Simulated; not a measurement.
Input and output of a self-consistent single point for SrIr2 (Fd-3m, 6 atoms in the cell) (unnamed code).

Computed with LDA (PW92) with spin-orbit coupling, PAW files made with PBE (plane waves; the unnamed code).

```
SrIr2
1.0
    0.00000     3.82390     3.82390
    3.82390     0.00000     3.82390
    3.82390     3.82390     0.00000
Sr Ir
2 4
Direct
  0.25000   0.25000   0.25000
  0.00000   0.00000   0.00000
  0.62500   0.12500   0.62500
  0.62500   0.62500   0.62500
  0.12500   0.62500   0.62500
  0.62500   0.62500   0.12500
```

Reference input (self-consistent single point, DFT, LDA (PW92), plane waves, PAW files made with PBE): basis.ecutwfc = 420 eV; kpoints.mp_grid.grid = 9 9 9; hamiltonian.xc = lda; hamiltonian.pseudopotentials = {kind: paw} (an earlier, softer set of the program's PAW files); scf.occupations.method = gaussian; scf.occupations.width = 0.136 eV. This run's input differs from it in these lines:

Unnamed-code input:
```diff
@@ -22,3 +22,6 @@
     paw: { folder: ./paw }
-    kind: paw
+    kind: paw_fr
+magnetization:
+  noncollinear: true
+  spin_orbit: true
 scf:
```

Output, abridged:

```
SCF iter   1: F=—  HF=-53679.424141 eV  |F-HF|=—  |Δ(HF+E_count)|=         —  Δρ=1.25e-1  dr2=4.02e1  dr2_m=0.00e0 (ungated)  ethr=3.10e-3  |M|=0.00e0 ∫|m|=0.00e0 μB  |m|>n=0.0e0 m-floor=0.0e0 τ_xc=0.0e0  β_m=0.30  ⟨swp⟩=11.1  Hψ=10190  notcnv=0
all-band conjugate gradients solve this SCF's bands
preconditioner: auto → Kerker (q_TF=auto, 2.621 Å⁻¹)
spin=Noncollinear: Kerker preconditioning applied to the charge; magnetization (m_x, m_y, m_z) channels mix plain (no charge-response kernel on spin).
   [... lines left out ...]
SCF iter   8: F=—  HF=-53672.466396 eV  |F-HF|=—  |Δ(HF+E_count)|=   1.67e-4  Δρ=2.83e-5  dr2=2.78e-6  dr2_m=0.00e0 (ungated)  ethr=3.44e-8  |M|=0.00e0 ∫|m|=0.00e0 μB  |m|>n=0.0e0 m-floor=0.0e0 τ_xc=0.0e0  β_m=0.99  ⟨swp⟩=2.0  Hψ=2224  notcnv=0  defer=348
SCF iter   9: F=-53672.466395 eV  HF=-53672.466395 eV  |F-HF|=1.14e-8  |Δ(HF+E_count)|=   6.66e-7  Δρ=3.46e-6  dr2=2.05e-8  dr2_m=0.00e0 (ungated)  ethr=1.14e-10  |M|=0.00e0 ∫|m|=0.00e0 μB  |m|>n=0.0e0 m-floor=0.0e0 τ_xc=0.0e0  ⟨swp⟩=12.7  Hψ=9890  notcnv=0
SCF 1 converged in 9 iterations: F = -53672.466395 eV  dr2 = 2.05e-8
Magnetization: |M| = 0.0000 μB,  M = (+0.0000, +0.0000, +0.0000) μB
Absolute magnetization: 0.0000 μB (∫|m|)
  [... lines left out ...]
Free energy (F): -53672.466395 eV
Internal energy: -53672.406544 eV  (E = F + TS)
E sigma→0 (E₀):  -53672.436469 eV
Entropy (-TS):   -0.059851 eV (-9.975 meV/atom)
Fermi energy:    17.247549 eV
   [... lines left out ...]
  atom   1  Sr    -0.00000000     0.00000000    -0.00000000
   [... zero for the other atoms too ...]
--- Stress (GPa, compression-positive) ---
       -3.792711      -0.000000      -0.000000
       -0.000000      -3.792711      -0.000000
       -0.000000      -0.000000      -3.792711
  P = ⅓ Tr σ = -3.7927 GPa (-37.927 kbar)
  The stress holds the Pulay correction. Without it, at fixed plane waves, as pw.x and ABINIT print it: P = -3.9268 GPa
```

The run converged in 9 iterations. No starting moments were set, so it was held non-magnetic: the zero magnetization is imposed, not found. Against the reference run the pressure goes from -4.36 to -3.79 GPa.

The starting cell comes from a database of computed structures (which also holds hypothetical and non-ambient phases and stackings), without a prior relaxation at this level. Its lattice was rescaled by a random factor within 2.5 % of one. With a pressure of about -4 GPa the cell is away from its equilibrium volume at this level. The unnamed code's pressure includes its estimate of the finite-basis (Pulay) stress.

Cost on one core of a shared machine: roughly 2 min.
